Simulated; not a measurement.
Start of a relaxation of bcc W (1 1 0) on 3C silicon carbide (1 1 0) (film strained to the substrate, faces as cut), prepared with a machine-learned potential:

```xyz
28
Lattice="3.0971 0.0000 -0.0404 3.0971 4.3800 -0.0420 -1.1170 -0.0084 24.6814" Properties=species:S:1:pos:R:3 pbc="T T T"
C      0.5044     1.2000     0.7663
C      2.1047     3.4944     2.4755
C      0.5961     1.2819     3.9852
C      2.1712     3.4687     5.5372
C      0.6473     1.2760     7.0923
C      2.2128     3.4645     8.6221
C      0.6713     1.2755    10.1770
C      2.2286     3.4705    11.7283
C      0.6954     1.3046    13.2372
C      2.2738     3.3932    14.9512
Si     0.5531     0.1927     2.4472
Si     2.0566     2.4415     0.8845
Si     0.6227     0.1801     5.5491
Si     2.1441     2.3714     3.9986
Si     0.6644     0.1749     8.6346
Si     2.1962     2.3663     7.0792
Si     0.6794     0.1799    11.7154
Si     2.2204     2.3673    10.1645
Si     0.7235     0.2543    14.8314
Si     2.2448     2.3849    13.2704
W      3.8452     2.3989    16.3491
W      2.3011     0.2323    16.8582
W      0.7934     0.3024    19.1569
W      2.3403     2.4815    18.8675
W      3.9436     2.4918    21.2001
W      2.3971     0.2885    21.4939
W      0.9026     0.1961    24.0059
W      2.4492     2.4073    23.5015
```

Level of theory: PBE (plane waves to 420 eV, PAW). No spin–orbit coupling; the runs are not spin-polarised. Its k-point mesh 12×7×1, Fermi–Dirac width 0.05 eV.

Held fixed: cell quantities a, b, gamma; free forces relaxed under 0.04 eV/Å.

Q: What does it relax into, and how much energy is released?

A: The energy falls by 1.033 eV, and the end has space group P2_1.

```xyz
28
Lattice="3.0970 0.0000 -0.0463 3.0971 4.3800 -0.0463 -1.1627 0.0004 24.7541" Properties=species:S:1:pos:R:3 pbc="T T T"
C      0.5106     1.3063     0.8929
C      2.0813     3.5500     2.4774
C      0.5554     1.3425     4.0062
C      2.1276     3.5329     5.5501
C      0.6022     1.3427     7.1113
C      2.1742     3.5327     8.6453
C      0.6487     1.3429    10.2064
C      2.2208     3.5324    11.7504
C      0.6947     1.3600    13.2791
C      2.2664     3.4961    14.8637
Si     0.5315     0.2522     2.4448
Si     2.0564     2.4572     0.9509
Si     0.5789     0.2473     5.5620
Si     2.1043     2.4334     4.0092
Si     0.6255     0.2476     8.6603
Si     2.1509     2.4376     7.0962
Si     0.6718     0.2434    11.7473
Si     2.1974     2.4373    10.1946
Si     0.7189     0.2672    14.8056
Si     2.2443     2.4422    13.3118
W      3.8561     2.2535    16.7168
W      2.3049     0.1043    16.8755
W      0.7886     0.1402    19.1289
W      2.3356     2.3277    19.0594
W      3.9195     2.3302    21.3353
W      2.3705     0.1378    21.4047
W      0.8521     0.0635    23.7471
W      2.4019     2.2944    23.5889
```
